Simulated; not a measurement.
Band offset of BeTe/ZnSe (001) on ZnSe by the potential line-up, from a (001) superlattice of 6 double layers of BeTe and 6 of ZnSe (both in the zinc blende type), in-plane lattice that of ZnSe strained by -2 %; the cell holds Be6Te6Zn6Se6; its two interfaces are unlike, and offsets are their mean. Offsets are the edge of ZnSe less that of BeTe.

Values marked by level come from PBE (plane waves to 420 eV, PAW); HSE06 (plane waves to 420 eV, PAW); HSE06 with spin-orbit coupling (plane waves to 420 eV, PAW). Geometries and values that name no level are of the first. Values not marked SOC have no spin–orbit coupling. Its k-point mesh 6×6×1, Fermi–Dirac width 0.01 eV. HSE06 ran on meshes of its own (4×4×1, 5×5×4, 4×4×3); its edges and gaps are taken over the mesh and over extra points off it, mostly where PBE has its edges.

```tsv
quantity (eV)	BeTe	ZnSe
valence edge over the bulk's mean potential (HSE06)	0.575	0.938
conduction edge over the same (HSE06)	3.195	3.213
```

In the superlattice the mean electrostatic potential energy in ZnSe lies -1.061 eV against that in BeTe (PBE).

Task: Work out the offsets and the type of alignment.

Result: Valence: 0.938 − (0.575) + (-1.061) = -0.70 eV. Conduction: 3.213 − (3.195) + (-1.061) = -1.04 eV. The junction is type II (staggered).
